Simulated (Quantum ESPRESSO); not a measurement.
Worked example: self-consistent single point of KCdF₃ (Pm-3m, 5 atoms in the cell) in Quantum ESPRESSO.

Method of the run: LDA (PZ), GBRV 1.5 ultrasoft (LDA) pseudopotentials (plane waves; Quantum ESPRESSO).

```
CELL_PARAMETERS angstrom
      4.38209     0.00000     0.00000
      0.00000     4.38209     0.00000
      0.00000     0.00000     4.38209
ATOMIC_POSITIONS crystal
  K  0.00000 0.00000 0.00000
  Cd 0.50000 0.50000 0.50000
  F  0.00000 0.50000 0.50000
  F  0.50000 0.00000 0.50000
  F  0.50000 0.50000 0.00000
```

Reference input (self-consistent single point, DFT, PBEsol, plane waves, GBRV 1.5 ultrasoft (PBESOL) pseudopotentials): ecutwfc = 40 Ry; ecutrho = 200 Ry; occupations = smearing; smearing = fermi-dirac; degauss = 0.0036749 Ry; potentials = {K: k_pbesol_v1.4.uspp.F.UPF, Cd: cd_pbesol_v1.uspp.F.UPF, F: f_pbesol_v1.4.uspp.F.UPF}; K_POINTS = automatic 6 6 6 0 0 0; conv_thr = 1e-10 Ry; mixing_beta = 0.5. This run's input differs from it in these lines:

```diff
@@ -22,5 +22,5 @@
 ATOMIC_SPECIES
-K     39.0983  k_pbesol_v1.4.uspp.F.UPF
-Cd   112.4140  cd_pbesol_v1.uspp.F.UPF
-F     18.9984  f_pbesol_v1.4.uspp.F.UPF
+K     39.0983  k_lda_v1.4.uspp.F.UPF
+Cd   112.4140  cd_lda_v1.uspp.F.UPF
+F     18.9984  f_lda_v1.4.uspp.F.UPF
 CELL_PARAMETERS angstrom
```

Log, with long lists cut:

```
     Self-consistent Calculation

     iteration #  1     ecut=    40.00 Ry     beta= 0.50

     Threshold (ethr) on eigenvalues was too large:
     Diagonalizing with lowered threshold

     negative rho (up, down):  1.839E-02 0.000E+00

     total energy              =    -317.51094461 Ry
     estimated scf accuracy    <       0.16656205 Ry

     iteration #  2     ecut=    40.00 Ry     beta= 0.50

     negative rho (up, down):  1.855E-02 0.000E+00

     total energy              =    -317.54173863 Ry
     estimated scf accuracy    <       0.03917956 Ry

     iteration #  3     ecut=    40.00 Ry     beta= 0.50

     negative rho (up, down):  1.862E-02 0.000E+00

     total energy              =    -317.54734455 Ry
     estimated scf accuracy    <       0.00395367 Ry

   [... 6 blocks of this kind left out ...]

     iteration # 10     ecut=    40.00 Ry     beta= 0.50

     negative rho (up, down):  1.866E-02 0.000E+00

     total energy              =    -317.54780230 Ry
     estimated scf accuracy    <          1.2E-10 Ry

     iteration # 11     ecut=    40.00 Ry     beta= 0.50

     negative rho (up, down):  1.866E-02 0.000E+00
     End of self-consistent calculation

     the Fermi energy is     4.2881 ev

!    total energy              =    -317.54780230 Ry
     estimated scf accuracy    <          1.6E-11 Ry
     smearing contrib. (-TS)   =      -0.00000000 Ry
     internal energy E=F+TS    =    -317.54780230 Ry

     convergence has been achieved in  11 iterations

     negative rho (up, down):  1.866E-02 0.000E+00

     Forces acting on atoms (cartesian axes, Ry/au):

     atom    1 type  1   force =     0.00000000    0.00000000    0.00000000
   [... zero for the other atoms too ...]

     Total force =     0.000000     Total SCF correction =     0.000000

     negative rho (up, down):  1.866E-02 0.000E+00
          total   stress  (Ry/bohr**3)                   (kbar)     P=      -39.68
  -0.00026976   0.00000000   0.00000000          -39.68        0.00        0.00
   0.00000000  -0.00026976   0.00000000            0.00      -39.68        0.00
   0.00000000   0.00000000  -0.00026976            0.00        0.00      -39.68

   JOB DONE.
```

The run converged in 11 iterations. Against the reference run the pressure goes from -0.33 to -3.97 GPa and the gap on the mesh goes from 2.890 to 2.717 eV.

The starting cell comes from a database of computed structures (which also holds hypothetical and non-ambient phases and stackings), without a prior relaxation at this level. With a pressure of about -4 GPa the cell is away from its equilibrium volume at this level.
